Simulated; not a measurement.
**BaH2, pressure series**

The reference is BaH2 (space group P-3m1, No. 164; a = 3.864 Å, c = 3.239 Å).

Cell and atoms are relaxed at each pressure.

Level of theory: PBEsol-D3(BJ), no SOC.

Question: Only one of these changes the space group of the base. Which?
(A) P = 3 GPa
(B) P = 0.7 GPa
(C) P = 10 GPa

Answer: C, P = 10 GPa. Computed: P = 10 GPa: P6/mmm (No. 191)

No symmetry-breaking start was tried, so stability is untested. Pressure gradually flattens the buckled hydrogen layer: the height z of one hydrogen goes from 0.441 in the reference to 0.449 at 0.7 GPa and 0.479 at 3 GPa, and is 0.5 at 10 GPa, where the layer is flat and the symmetry higher. BaH2 in this structure type is a model phase that may not exist.
